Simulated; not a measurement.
Response to strain in Ir

The reference is Ir in the fcc (Cu type) structure (space group Fm-3m, No. 225; a = 3.8713 Å; relaxed with 0.1 eV smearing). Axes: x, y, z lie along the cube axes.

Strains are applied to the cell and any free atomic positions relax; under biaxial strain the out-of-plane vector relaxes too; under stress the whole cell relaxes.

All numbers come from Kohn–Sham DFT with the PBE functional, run with PAW and 420 eV plane waves, no spin-orbit coupling, earlier PAW set.

Notes on the quantities. pressure: mean of the normal stresses, compression positive; energy relative to the base: free energy F.

```csv
case,pressure,space group,volume per atom,energy relative to the base
base,0.0 GPa,Fm-3m (No. 225),14.50 Å³,0 meV/atom
"biaxial strain −3.74 %, plane normal [001], relaxed out of plane",19.0 GPa,I4/mmm (No. 139),13.86 Å³,+90 meV/atom
"biaxial strain −0.74 %, plane normal [001], relaxed out of plane",3.2 GPa,I4/mmm (No. 139),14.37 Å³,+3.2 meV/atom
"biaxial strain −3.50 %, plane normal [110], relaxed out of plane",19.4 GPa,Immm (No. 71),13.86 Å³,+89 meV/atom
isotropic strain +3.37 %,-26.6 GPa,Fm-3m (No. 225),16.02 Å³,+140 meV/atom
uniaxial strain ε_xx = −4.46 %,18.2 GPa,I4/mmm (No. 139),13.86 Å³,+58 meV/atom
uniaxial strain ε_xx = −2.89 %,11.2 GPa,I4/mmm (No. 139),14.09 Å³,+23 meV/atom
uniaxial strain ε_zz = +3.58 %,-10.9 GPa,I4/mmm (No. 139),15.02 Å³,+31 meV/atom
"uniaxial stress, 3 GPa tension along x",–,I4/mmm (No. 139),14.55 Å³,+0.9 meV/atom
tensor shear ε_xz = +0.53 %,0.1 GPa,Immm (No. 71),14.50 Å³,+1.3 meV/atom
```

Beyond what the load breaks, stability against distortions was not tested. The final runs are not spin-polarised.
